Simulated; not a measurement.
An input (DFT with PBEsol, PAW potentials and a 420 eV plane-wave cutoff, no spin-orbit coupling):

Input:
```yaml
crystal:
  lattice:
    - [-3.5343934553, 3.5911333624, 2.0910387095]
    - [3.5343934553, -3.5911333624, 2.0910387095]
    - [3.5343934553, 3.5911333624, -2.0910387095]
  atoms:
    - { symbol: Be, position: [0.5, 0, 0] }
    - { symbol: Be, position: [0, 0, 0.5] }
    - { symbol: Be, position: [0.5, 0.5, 0.5] }
    - { symbol: Be, position: [0, 0.5, 0] }
    - { symbol: Be, position: [0, 0.3504300227, 0.3504300227] }
    - { symbol: Be, position: [0, 0.6495699773, 0.6495699773] }
    - { symbol: Be, position: [0.6495699773, 0, 0.6495699773] }
    - { symbol: Be, position: [0.3504300227, 0, 0.3504300227] }
    - { symbol: Be, position: [0.5, 0.2892885898, 0.7892885898] }
    - { symbol: Be, position: [0.5, 0.7107114102, 0.2107114102] }
    - { symbol: Be, position: [0.7107114102, 0.5, 0.2107114102] }
    - { symbol: Be, position: [0.2892885898, 0.5, 0.7892885898] }
    - { symbol: Mo, position: [0, 0, 0] }
basis: { ecutwfc: 420, ecutrho_ratio: 4, xc_grid: 2, fft_grid_basis: typed }
kpoints: { mp_grid: { grid: [10, 10, 10] } }
hamiltonian:
  xc: pbesol
  dispersion: none
  pseudopotentials: { kind: paw }
scf: { occupations: { method: fermi_dirac, width: 0.05 }, convergence: { dr2_threshold: 0.0000000013 } }
relax: { f_tol: 0.005, max_steps: 50 }
output: { forces: true, stress: true }
checkpoint: { write: state.ck, write_every: 1000 }
```

### Question
Which symmetry and how many k-points will the program report, and about how many plane waves at Γ?

### Answer
Space group Immm (ITA 71) with 8 operations, k-points 171 of 1000, and 2061 plane waves at Γ.

### Question
And the final pressure?

### Answer
2.43 GPa (compression positive).

The cells carry an imposed strain or load. No phonon test of stability was made. The final runs are not spin-polarised. The cell was made from Be₁₂Mo (space group I4/mmm, No. 139; a cell from a computed database, its experimental status unchecked) by this change: uniaxial strain ε_xx = −1.58 %.
